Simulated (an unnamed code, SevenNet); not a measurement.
For CoSn (P6/mmm, No. 191), the machine-learned potential SevenNet-l3i5 (trained on PBE and PBE+U data) gives:

- Voigt–Reuss–Hill shear modulus: 38.0 GPa
- formation enthalpy: -0.156 eV/atom

What does r²SCAN (unnamed code, PAW) give for the same quantities?


- Voigt–Reuss–Hill shear modulus: 81.9 GPa (goes up by 120 %)
- formation enthalpy: -0.011 eV/atom (moves by +0.145 eV/atom)

Changes are worked out from the printed values.

Unless a cell is named, each level is at its own relaxed cell (SevenNet-l3i5 17.17, r²SCAN 16.61 Å³/atom).

Levels without +SOC leave out spin–orbit coupling, which shifts energies and cells of such heavy elements.

Magnetic starts were tried for the crystal with r²SCAN; in the elastic run the moments vanished.

The unnamed code's density-functional and Hartree–Fock values are scalar-relativistic unless marked +SOC, with PAW data made under PBE.
